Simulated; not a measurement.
A bare Rh wire along [110], 7 atoms a period, stretched and compressed along its axis from its relaxed period of 2.595 Å, atoms relaxed at each length.

Computed with PBE (plane waves to 420 eV, PAW). Mesh 1×1×24. No spin polarisation, so a magnetic state wasn't tested. One-dimensional cell, images about 11 Å apart. An idealised model, cut from the bulk lattice. Symmetry and one short period hold its shape; lower forms weren't sought. Buckling under compression is shut out by symmetry and the short period. Energies are free energies at a Fermi–Dirac width of 0.05 eV, from the unstrained cell.

```json
[
 {"strain (%)": "-3.0", "energy (meV a period)": "+75", "axial force (nN)": "-2.89"},
 {"strain (%)": "-1.5", "energy (meV a period)": "?", "axial force (nN)": "?"},
 {"strain (%)": "0.0", "energy (meV a period)": "0", "axial force (nN)": "0.00"},
 {"strain (%)": "+1.5", "energy (meV a period)": "?", "axial force (nN)": "?"},
 {"strain (%)": "+3.0", "energy (meV a period)": "+85", "axial force (nN)": "+3.40"},
 {"strain (%)": "+6.0", "energy (meV a period)": "+316", "axial force (nN)": "+5.91"}
]
```

Q: What belongs in the gaps?

A: 
- -1.5, energy (meV a period): +22
- -1.5, axial force (nN): -1.80
- +1.5, energy (meV a period): +22
- +1.5, axial force (nN): +1.81
